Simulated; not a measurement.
The parent structure is YN in the rock salt structure (space group Fm-3m, No. 225; a = 4.856 Å).

Structures relaxed with DFT with PBEsol, PAW potentials and a 420 eV plane-wave cutoff, scalar-relativistic without spin-orbit coupling.

Base:

Simulated powder pattern, Mo Kα, λ = 0.71073 Å (kinematic, ideal powder, no thermal factors, no anomalous dispersion; the 14 strongest lines at most, above 2 %, up to 2θ = 40°):

| 2θ (°) | I/Imax (%) | hkl |
|---|---|---|
| 14.56 | 100 | (111) |
| 16.83 | 95 | (200) |
| 23.89 | 69 | (220) |
| 28.09 | 53 | (311) |
| 29.37 | 24 | (222) |
| 34.04 | 11 | (400) |
| 37.20 | 22 | (331) |
| 38.21 | 31 | (420) |

It is then changed as follows: full substitution Y → Hf, then cell and atoms are relaxed.

After the change:

Simulated powder pattern, Mo Kα, λ = 0.71073 Å (kinematic, ideal powder, no thermal factors, no anomalous dispersion; the 14 strongest lines at most, above 2 %, up to 2θ = 40°):

```
2θ (°)  I/Imax (%)    hkl
------  ----------  -----
15.72          100  (111)
18.17           70  (200)
25.80           53  (220)
30.36           52  (311)
31.74           19  (222)
36.81          8.7  (400)
```

The indices refer to each structure's own conventional cell; one index is shown for lines that coincide.

Whether these cells are dynamically stable was not tested. All final runs are without spin polarisation. An odd electron count without spin: HfN.
